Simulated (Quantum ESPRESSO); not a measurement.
## Refining one setting for a (101) slab of FePt (cut from a parent of space group no. 123; 8 atoms in the cell)

```xyz
8
Lattice="2.7927 0.0000 0.0000 0.0000 4.7367 0.0000 0.0000 0.0000 16.6103" Properties=species:S:1:pos:R:3 pbc="T T T"
Fe     0.0000     4.1794     5.0000
Fe     0.0000     2.5330     7.2034
Fe     0.0000     0.8865     9.4069
Fe     0.0000     3.9767    11.6103
Pt     1.3963     1.8111     5.0000
Pt     1.3963     0.1646     7.2034
Pt     1.3963     3.2548     9.4069
Pt     1.3963     1.6084    11.6103
```
Moments meant for the start (each program seeds them in its own way; μB, in the order of the atoms Fe Fe Fe Fe Pt Pt Pt Pt): 4.0 4.0 4.0 4.0 0.0 0.0 0.0 0.0.

Method of the run: PBE, GBRV 1.5 ultrasoft (PBE) pseudopotentials (plane waves; Quantum ESPRESSO).

The starting cell comes from a database of computed structures (which also holds hypothetical and non-ambient phases and stackings), without a prior relaxation at this level. The slab is cut from that crystal, and its faces are unrelaxed. Its lattice was rescaled in the plane by a random factor within 2.5 % of one. The magnetic order is the one reached from the typed start; others were not searched systematically. Without a gap this mesh is coarse (it stands for a supercell whose shortest in-plane vector is 17 Å).

Held fixed: ecutwfc = 50 Ry; ecutrho = 400 Ry; occupations = smearing; smearing = fd; degauss = 0.0073499 Ry; nspin = 2; mixing_mode = local-TF; potentials = {Fe: fe_pbe_v1.5.uspp.F.UPF, Pt: pt_pbe_v1.4.uspp.F.UPF}; K_POINTS = automatic 6 4 1 0 0 0; conv_thr = 1e-10 Ry; mixing_beta = 0.2.

ΔF is the free energy per atom less that of the last row (22.0).

The series runs over vacuum between outermost atoms (Å) = 3.0; 4.0; 5.0; 6.0; 8.0; 10.0; 12.0; 15.0; 18.0; 22.0.

From which setting on does the energy stay within 2 meV/atom of the last one?

From vacuum between outermost atoms (Å) = 6.0 on; the one before it is off by 6.8 meV/atom.

| vacuum between outermost atoms (Å) | ΔF (meV/atom) | largest force (eV/Å) | size of the net moment (μB/atom) | plane waves | iterations |
|---|---|---|---|---|---|
| 3.0 | -168.0 | 0.686 | 1.77 | 5160 | 21 |
| 4.0 | -43.4 | 0.355 | 1.77 | 5696 | 21 |
| 5.0 | -6.8 | 0.452 | 1.76 | 6220 | 27 |
| 6.0 | -1.36 | 0.480 | 1.75 | 6768 | 23 |
| 8.0 | -0.03 | 0.483 | 1.75 | 7832 | 23 |
| 10.0 | -0.01 | 0.483 | 1.75 | 8912 | 24 |
| 12.0 | -0.03 | 0.483 | 1.75 | 9960 | 26 |
| 15.0 | 0.00 | 0.483 | 1.75 | 11584 | 29 |
| 18.0 | -0.01 | 0.483 | 1.75 | 13192 | 29 |
| 22.0 | 0.00 | 0.483 | 1.75 | 15336 | 30 |

Left out of this page: 1 run of the series outside the window shown, repeating another row's setting, or not comparable.
